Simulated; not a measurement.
# rock-salt TiN (1 1 0) on tetragonal HfO2 (1 0 0), half a monolayer of O at both interfaces (film strained to the substrate, started from cuts of the bulks and a machine-learned relaxation; slabs Hf16O32 and N18Ti18O6, which can lie off the formulas)

A periodic stack without vacuum, rock-salt TiN (1 1 0) on tetragonal HfO2 (1 0 0), half a monolayer of O at both interfaces (film strained to the substrate, started from cuts of the bulks and a machine-learned relaxation; slabs Hf16O32 and N18Ti18O6, which can lie off the formulas): substrate slab Hf16O32, film N18Ti18O6, surface cells [[0, -1], [2, 0]] and [[1, -1], [1, 2]], film strained by -2.0 and +1.2 %, outermost planes HfO/HfO and NTi/NTi as cut, which need not be the usual terminations and can put a slab off its formula.

The start was prepared with a machine-learned potential, and the result is one local minimum, with the in-plane cell held and forces under 0.04 eV/Å; either slab can end far from its bulk form. Here the HfO2 started as tetragonal, but its oxygen rows have shifted unequally all through the slab, so the relaxed oxide is no longer the tetragonal phase.

All values below come from PBE (plane waves to 420 eV, PAW). Scalar-relativistic, without spin–orbit coupling; the runs are not spin-polarised; PBE gaps are too small against experiment. Its k-point mesh 5×4×1, Fermi–Dirac width 0.05 eV.

The interface area comes out as 37.9 Å². The period is 27.58 Å and the heights between the nearest atoms of the two slabs at the two interfaces comes out as 1.97 and 1.97 Å. The Hf–Ti contacts across the interfaces within 1.22 times the sum of covalent radii is 4, mean 3.92 Å. The Hf–O contacts across the interfaces within 1.22 times the sum of covalent radii is 3, mean 2.58 Å.

```
CELL_PARAMETERS angstrom
      5.26385     0.00056     0.05711
      0.00010     7.20846    -0.06643
      0.29868     3.05588    27.56188
ATOMIC_POSITIONS crystal
  Hf 0.58799 0.21930 0.05186
  Hf 0.65227 0.70122 0.04460
  Hf 0.14763 0.94276 0.10990
  Hf 0.08726 0.43105 0.10041
  O  0.70247 0.97898 0.02167
  O  0.84030 0.44802 0.04001
  O  0.26180 0.05948 0.04314
  O  0.36939 0.48243 0.04708
  O  0.87783 0.16638 0.10435
  O  0.96909 0.71428 0.08699
  O  0.37918 0.20734 0.11729
  O  0.47020 0.76390 0.10534
  Hf 0.63795 0.15065 0.17390
  Hf 0.57145 0.66057 0.17675
  Hf 0.06283 0.87111 0.23680
  Hf 0.12543 0.39047 0.23814
  O  0.83063 0.89068 0.17063
  O  0.74849 0.43310 0.15395
  O  0.33112 0.92433 0.17931
  O  0.23754 0.49728 0.16860
  O  0.96058 0.15584 0.21935
  O  0.86393 0.61452 0.23646
  O  0.45757 0.21683 0.23564
  O  0.36370 0.64834 0.24449
  Hf 0.54823 0.10816 0.30785
  Hf 0.61168 0.60186 0.30353
  Hf 0.10735 0.83042 0.37201
  Hf 0.04205 0.31559 0.36348
  O  0.72141 0.88331 0.28323
  O  0.80099 0.33818 0.30188
  O  0.21600 0.93917 0.30130
  O  0.30639 0.37075 0.30862
  O  0.83919 0.06057 0.36787
  O  0.93954 0.60412 0.34827
  O  0.34257 0.09621 0.37637
  O  0.44680 0.67151 0.36681
  Hf 0.58596 0.04358 0.43819
  Hf 0.52815 0.55556 0.44382
  Hf 0.02651 0.75323 0.49677
  Hf 0.04507 0.29474 0.48631
  O  0.80223 0.77902 0.43289
  O  0.74686 0.31882 0.42693
  O  0.29632 0.81575 0.44302
  O  0.21467 0.40324 0.42259
  O  0.87433 0.02511 0.49095
  O  0.79828 0.52386 0.50117
  O  0.36181 0.13689 0.48919
  O  0.27739 0.52700 0.50346
  N  0.33625 0.13892 0.63272
  N  0.00527 0.47382 0.63348
  N  0.67378 0.80934 0.63260
  N  0.83160 0.12126 0.67984
  N  0.49707 0.45472 0.68084
  N  0.16412 0.78844 0.67939
  N  0.65783 0.76664 0.73622
  N  0.32482 0.09973 0.73632
  N  0.99097 0.43296 0.73657
  N  0.15125 0.74549 0.78992
  N  0.81851 0.07926 0.78961
  N  0.48454 0.41230 0.78983
  N  0.97809 0.39075 0.84546
  N  0.64510 0.72419 0.84623
  N  0.31167 0.05755 0.84541
  N  0.47332 0.37291 0.89324
  N  0.13689 0.70461 0.89322
  N  0.80390 0.03845 0.89285
  Ti 0.49820 0.95494 0.67745
  Ti 0.16747 0.28584 0.67929
  Ti 0.82903 0.62466 0.67917
  Ti 0.67802 0.31426 0.61942
  Ti 0.32418 0.63884 0.61932
  Ti 0.00301 0.97936 0.61717
  Ti 0.81951 0.57903 0.79031
  Ti 0.48412 0.91224 0.78989
  Ti 0.15027 0.24559 0.79034
  Ti 0.99085 0.93302 0.73586
  Ti 0.65765 0.26612 0.73595
  Ti 0.32557 0.60026 0.73627
  Ti 0.13181 0.19764 0.90785
  Ti 0.80544 0.53474 0.90931
  Ti 0.47958 0.87106 0.90909
  Ti 0.31212 0.55787 0.84850
  Ti 0.97870 0.88823 0.84755
  Ti 0.64209 0.22501 0.84754
  O  0.86802 0.17389 0.57857
  O  0.51468 0.49665 0.58335
  O  0.14585 0.81284 0.57502
  O  0.63642 0.68640 0.95014
  O  0.96083 0.34971 0.94592
  O  0.29519 0.01627 0.94525
```
